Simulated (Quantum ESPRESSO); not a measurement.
Worked example: self-consistent single point of SiP2 (Pa-3, 12 atoms in the cell) in Quantum ESPRESSO.

Method: PBEsol, PseudoDojo standard norm-conserving (PBESOL) pseudopotentials (plane waves; Quantum ESPRESSO 7.5).

```
SiP2
1.0
    5.63944     0.00000     0.00000
    0.00000     5.63944     0.00000
    0.00000     0.00000     5.63944
Si P
4 8
Direct
  0.00000   0.50000   0.50000
  0.50000   0.50000   0.00000
  0.50000   0.00000   0.50000
  0.00000   0.00000   0.00000
  0.60829   0.60829   0.60829
  0.39171   0.39171   0.39171
  0.89171   0.39171   0.10829
  0.10829   0.60829   0.89171
  0.10829   0.89171   0.39171
  0.89171   0.10829   0.60829
  0.39171   0.10829   0.89171
  0.60829   0.89171   0.10829
```

Reference input (self-consistent single point, DFT, PBEsol, plane waves, PseudoDojo standard norm-conserving (PBESOL) pseudopotentials): ecutwfc = 45 Ry; occupations = smearing; smearing = gaussian; degauss = 0.0099958 Ry; potentials = {Si: Si.upf, P: P.upf}; K_POINTS = automatic 5 5 5 0 0 0; conv_thr = 1e-08 Ry. This run's input differs from it in these lines:

```diff
@@ -17,3 +17,3 @@
 &ELECTRONS
-  conv_thr = 1e-8,
+  conv_thr = 7.3e-04,
 /
```

Output (repeated stretches shortened):

```
     Self-consistent Calculation

     iteration #  1     ecut=    45.00 Ry     beta= 0.70

     Threshold (ethr) on eigenvalues was too large:
     Diagonalizing with lowered threshold

     total energy              =    -144.76256010 Ry
     estimated scf accuracy    <       0.19856964 Ry

     iteration #  2     ecut=    45.00 Ry     beta= 0.70

     total energy              =    -144.77380002 Ry
     estimated scf accuracy    <       0.01157563 Ry

     iteration #  3     ecut=    45.00 Ry     beta= 0.70
     End of self-consistent calculation

     the Fermi energy is    10.2884 ev

!    total energy              =    -144.77638147 Ry
     estimated scf accuracy    <       0.00061632 Ry
     smearing contrib. (-TS)   =      -0.00095883 Ry
     internal energy E=F+TS    =    -144.77542264 Ry

     convergence has been achieved in   3 iterations

     Forces acting on atoms (cartesian axes, Ry/au):

     atom    1 type  1   force =     0.00000000    0.00000000    0.00000000
     atom    2 type  1   force =     0.00000000    0.00000000    0.00000000
     atom    3 type  1   force =     0.00000000    0.00000000    0.00000000
     atom    4 type  1   force =     0.00000000    0.00000000    0.00000000
     atom    5 type  2   force =     0.01037558    0.01037558    0.01037558
   [... lines left out ...]
     Total force =     0.050830     Total SCF correction =     0.017721
   [... lines left out ...]
     SCF correction compared to forces is large: reduce conv_thr to get better values

          total   stress  (Ry/bohr**3)                   (kbar)     P=       42.21
   0.00028697   0.00000000   0.00000000           42.21        0.00        0.00
   0.00000000   0.00028697   0.00000000            0.00       42.21        0.00
   0.00000000   0.00000000   0.00028697            0.00        0.00       42.21

   JOB DONE.
```

The run converged in 3 iterations. Against the reference run the free energy is nearly the same (within 1 meV/atom), the pressure goes from 4.10 to 4.22 GPa and the largest force hardly changes (0.465 to 0.462 eV/Å). The full log also holds: “SCF correction compared to forces is large: reduce conv_thr to get better values”.

The starting cell comes from a database of computed structures (which also holds hypothetical and non-ambient phases and stackings), without a prior relaxation at this level. Its lattice was rescaled by a random factor within 2.5 % of one. With a pressure of about 4 GPa the cell is away from its equilibrium volume at this level. The run gives no clean gap (levels at the Fermi energy touch, overlap or are partly filled at this smearing), which alone does not show that the compound is a metal.
